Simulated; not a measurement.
For antifluorite Na2Te, r²SCAN (PAW) gives:

* **equilibrium lattice constant a**: 7.279 Å
* **bulk modulus**: 20.7 GPa
* **cohesive energy**: 2.60 eV/atom
* **band gap**: 2.67 eV
* **enthalpy of formation**: -1.128 eV/atom

**Question.** What does PBE0 (PAW) give for the same quantities?

**Answer.** 
- lattice constant a: 7.287 Å (goes up by 0.1 %)
- bulk modulus: 20.4 GPa (shrinks by 1.4 %)
- cohesive energy: 2.49 eV/atom (shrinks by 0.11 eV/atom)
- band gap: 3.50 eV (rises by 0.83 eV)
- formation enthalpy: -1.081 eV/atom (moves by +0.047 eV/atom)

For comparison: formation enthalpy -1.156 ± 0.09 eV/atom (measured, 298 K, copied from a table, unchecked, not corrected to a static lattice; as tabulated in Wang et al. (2021), doi:10.1038/s41598-021-94550-5).

Changes are worked out from the printed values.

Unless a cell is named, each level is at its own relaxed cell (r²SCAN 32.13, PBE0 32.24 Å³/atom).

Levels without +SOC leave out spin–orbit coupling, which shifts energies and cells of such heavy elements.

Spin–orbit coupling is included only where a level's name says +SOC; with heavier elements it mostly lowers gaps and can invert bands. Density-functional gaps are differences of (generalised) Kohn–Sham levels.

Caveats: an element that serves as reference relaxed to a cell well above its measured volume (r²SCAN). The program's density-functional and Hartree–Fock values are scalar-relativistic unless marked +SOC, with PAW data made under PBE.
